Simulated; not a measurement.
Where the default PAW files enter, the runs use the earlier of the program's two default sets.

Inside the gap of an insulator the Bloch states are evanescent, with a wavenumber k + iκ along the transport direction.

Input:

```
PbI2
1.0
    4.55755     0.00000     0.00000
   -2.27878     3.94695     0.00000
    0.00000     0.00000     6.97931
Pb I
1 2
Direct
  0.00000   0.00000   0.00000
  0.66667   0.33333   0.72919
  0.33333   0.66667   0.27081
```

Space group of this cell: P-3m1, CdI2 type. The cell was relaxed by PBE-D3(BJ); by r2SCAN its mean pressure is 0.7 GPa.

Transport runs along the normal of the first two printed cell vectors, the (001) plane of the conventional cell.

The gap is the functional's own, uncorrected, and κ follows it; spin-orbit coupling is left out. Mid-gap means the computed energy nearest the middle.

### Question
Estimate the band gap and the smallest decay constant κ at mid-gap that r2SCAN returns for this system.

### Answer
Gap 2.58 eV on a 12×12×6 mesh; κ = 0.278 1/Å, at (0.500, 0.000) of the in-plane reciprocal vectors. At the zone centre the slowest state has κ = 0.34 1/Å.
